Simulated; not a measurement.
This input is the reference run, BaTe in the rock salt structure (space group Fm-3m, No. 225), computed with PBE, no spin-orbit coupling:

Input:
```yaml
crystal:
  lattice:
    - [0, 3.5322116846, 3.5322116846]
    - [3.5322116846, 0, 3.5322116846]
    - [3.5322116846, 3.5322116846, 0]
  atoms:
    - { symbol: Ba, position: [0, 0, 0] }
    - { symbol: Te, position: [0.5, 0.5, 0.5] }
basis: { ecutwfc: 420, ecutrho_ratio: 4, xc_grid: 2, fft_grid_basis: typed }
kpoints: { mp_grid: { grid: [8, 8, 8] } }
hamiltonian:
  xc: pbe
  dispersion: none
  pseudopotentials: { kind: paw }
scf: { occupations: { method: fermi_dirac, width: 0.05 }, convergence: { dr2_threshold: 0.0000000002 } }
output: { forces: true, stress: true }
checkpoint: { write: state.ck, write_every: 1000 }
```

Question: Write the input for this change: biaxial strain −2.50 %, plane normal [111], relaxed out of plane (Cartesian); in-plane vectors clamped, the third vector and the atoms free.

Answer: 
Input:
```yaml
crystal:
  lattice:
    - [4.8704191278, 0, 0]
    - [2.4352095639, 4.2179066917, 0]
    - [2.4352095639, -1.4059688972, 4.1296298181]
  atoms:
    - { symbol: Ba, position: [0, 0, 0] }
    - { symbol: Te, position: [0, 0.5, 0.5] }
basis: { ecutwfc: 420, ecutrho_ratio: 4, xc_grid: 2, fft_grid_basis: typed }
kpoints: { mp_grid: { grid: [8, 8, 8] } }
hamiltonian:
  xc: pbe
  dispersion: none
  pseudopotentials: { kind: paw }
scf: { occupations: { method: fermi_dirac, width: 0.05 } }
relax: { f_tol: 0.005, max_steps: 50, cell: { stress_tol: 0.01, fix: [a, b, gamma] } }
output: { forces: true, stress: true }
checkpoint: { write: state.ck, write_every: 1000 }
```
This is the input that was run; other choices of cell and start would serve too.

Whether these cells are dynamically stable was not tested.
